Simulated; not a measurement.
The reference is WS$_{2}$ in the 2H-MoS2 type structure (space group P6_3/mmc, No. 194; a = 3.1543 Å, c = 12.1409 Å; layered, stacked along the Cartesian z axis).

Calculations: unnamed code, PBE-D3(BJ), PAW, cutoff 420 eV, scalar-relativistic without spin-orbit coupling, earlier PAW set.

Base values:

| Quantity | Result |
|---|---|
| Band gap | 0.88 eV |
| Density | 7.87 g/cm³ |

One thing is altered: the layers are restacked (two layers a cell, second shifted by a/√3 one way, start P-6m2; a/√3 is a third of the long diagonal of a hexagonal layer's cell, and shifts in brackets are in units of the in-plane vectors) and relaxed.

Starting cell:

```
CELL_PARAMETERS angstrom
     -1.57715    -2.73170     0.00000
     -1.57715     2.73170     0.00000
      0.00000     0.00000   -12.14086
ATOMIC_POSITIONS crystal
  S  0.66667 0.33333 0.00000
  W  0.33333 0.66667 0.87030
  S  0.66667 0.33333 0.74060
  S  0.00000 0.00000 0.50000
  W  0.66667 0.33333 0.37030
  S  0.00000 0.00000 0.24060
```

Problem. Estimate the effect on the band gap.

Solution. The band gap grows by 0.014 eV, from 0.88 eV to 0.90 eV.

Problem. Predict the new density.

Solution. The density rises by 0.02 g/cm³ to 7.89 g/cm³.

With W present, leaving out spin-orbit coupling can change the band edges. Whether these cells are dynamically stable was not tested.
